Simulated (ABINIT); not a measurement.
A short convergence ladder for Os (P-3m1, 2 atoms in the cell)

```
CELL_PARAMETERS angstrom
      1.35817    -2.35243     0.00000
      1.35817     2.35243     0.00000
      0.00000     0.00000     4.29840
ATOMIC_POSITIONS crystal
  Os 0.33333 0.66667 0.26163
  Os 0.66667 0.33333 0.75000
```

Base method: PBE, PAW (JTH v2.0 PBE PAW) (plane waves; ABINIT).

Base settings: pseudos = [Os.GGA_PBE-JTH.xml]; ecut = 544 eV; pawecutdg = 1088 eV; pawxcdev = 0; occopt = 3; tsmear = 0.1 eV; ngkpt = 5 5 3; nshiftk = 1; shiftk = 0 0 0; potentials = JTH v2.0 PBE PAW.

The count of work is k-points × plane waves × bands × iterations; it is no time. Core times come from one kind of shared machine, to one figure; runs under 30 s give none.

**The cutoff for other potential files**

Level: DFT, PBE, plane waves, norm-conserving pseudopotentials (PseudoDojo nc-sr-05 PBE standard).

In this ladder: pseudos = [Os.upf]; pawecutdg = default; pawxcdev = default; nband = 22; potentials = PseudoDojo nc-sr-05 PBE standard.

The second cell is the first with its lattice scaled by 0.98.

The mesh stays at the base's, so the ladder's end is converged at best in this setting alone.

Only quantities that move along the ladder and can be compared are tabulated.

| ecut | free energy less the last step's (meV/atom) | energy of the compressed cell less the first (meV/atom) | pressure (GPa) | largest difference of a force vector from the last step's (eV/Å) | count of work / last | core time / last (rough) |
|---|---|---|---|---|---|---|
| 463 eV | 3718.71 | 176.55 | -102.06 | 0.013 | 0.11 | – |
| 544 eV | 1631.59 | 201.39 | -56.76 | 0.003 | 0.16 | 0.2 |
| 707 eV | 190.63 | 174.79 | 1.87 | 0.010 | 0.24 | 0.2 |
| 844 eV | 15.77 | 170.90 | 15.99 | 0.002 | 0.27 | 0.2 |
| 1007 eV | 1.10 | 171.23 | 18.17 | 0.000 | 0.40 | 0.3 |
| 1197 eV | 0.67 | 171.23 | 18.16 | 0.000 | 0.52 | 0.3 |
| 1524 eV | 0.34 | 171.22 | 18.17 | 0.000 | 0.74 | 0.7 |
| 2014 eV | 0.00 | 171.22 | 18.18 | 0.000 | 1.0 | 1 |

Coarsest ecut that holds the pressure within 0.5 GPa of the last step, with all finer ones: 1007 eV, at 0.40 of the last step's count of work and about 0.3 of the last step's time; the step before is off by 2.2 GPa.

Coarsest ecut that holds the energy of the compressed cell less the first within 0.2 meV/atom of the last step, with all finer ones: 1007 eV, at 0.40 of the last step's count of work and about 0.3 of the last step's time; the step before is off by 0.32 meV/atom.

Coarsest ecut that holds the forces within 0.005 eV/Å of the last step, with all finer ones: 844 eV, at 0.27 of the last step's count of work and about 0.2 of the last step's time; the step before is off by 0.010 eV/Å.

The energy difference between the two cells stays within 1 meV/atom of the last step's from 844 eV on, the total only from 1197 eV on: much of the error is common to both cells and cancels.

At the lowest cutoff the pressure lies 120 GPa under the last step's, the usual sign of Pulay stress in an incomplete plane-wave basis.

On the base run: the starting cell has typed, rounded lattice constants, without a prior relaxation at this level. Its lattice was rescaled by up to half a per cent. One atom was moved a little off its site on purpose. Spin polarisation is off. In the base run, with a pressure of about 19 GPa the cell is away from its equilibrium volume at this level. Without a gap this mesh is coarse (it stands for a supercell whose shortest vector is 13 Å).
